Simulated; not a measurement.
FeAs2: pressure series

The reference is FeAs₂ (space group Pnnm, No. 58; a = 5.244 Å, b = 5.906 Å, c = 2.841 Å; non-magnetic).

Cell and atoms are relaxed at each pressure.

Calculations: PBEsol, no SOC.

```
P (GPa)  V (Å³/atom)
-------  -----------
-1.99         14.856
-1.00         14.757
0.30          14.635
0.70          14.598
1.49          14.527
2.99          14.397
4.99          14.234
7.49          14.044
9.99          13.866
```

A third-order Birch–Murnaghan fit to these points gives V₀ = 14.66 Å³/atom, B₀ = 157 GPa and B₀′ = 4.6. At pressure 10 GPa the volume is 94.6 % of V₀.

Load acts through the strain it causes; cell and atoms are relaxed under it. No phonon test of stability was made. Competing high-pressure phases were not computed. Starting moments died away, wholly or in part, for the base; another magnetic solution may exist. The final runs are not spin-polarised.
